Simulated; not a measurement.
The reference is Ta in the bcc (W type) structure (space group Im-3m, No. 229; a = 3.3205 Å; relaxed with 0.1 eV smearing). Axes: x, y, z lie along the cube axes.

Structures relaxed with plane-wave PAW DFT at the PBE level (unnamed code 420 eV), no spin-orbit coupling.

Base:

Simulated powder pattern, Cu Kα, λ = 1.54184 Å (kinematic, ideal powder, no thermal factors, no anomalous dispersion; the 10 strongest lines at most, above 2 %, up to 2θ = 90°):

| 2θ (°) | I/Imax (%) | hkl |
|---|---|---|
| 38.34 | 100 | (110) |
| 55.34 | 18 | (200) |
| 69.32 | 37 | (211) |
| 82.09 | 12 | (220) |

It is then changed as follows: biaxial strain +3.00 %, plane normal [001], relaxed out of plane (Cartesian); in-plane vectors clamped, the third vector and the atoms free.

After the change:

Simulated powder pattern, Cu Kα, λ = 1.54184 Å (kinematic, ideal powder, no thermal factors, no anomalous dispersion; the 10 strongest lines at most, above 2 %, up to 2θ = 90°):

```tsv
2θ (°)	I/Imax (%)	hkl
37.18	55	(110)
38.54	100	(101)
53.59	20	(200)
57.64	8.0	(002)
67.93	39	(211)
70.61	18	(112)
79.22	6.5	(220)
82.60	12	(202)
```

The indices refer to the base's conventional cell; one index is shown for lines that coincide. The space group is now I4/mmm (No. 139).

Whether these cells are dynamically stable was not tested. All final runs are without spin polarisation.
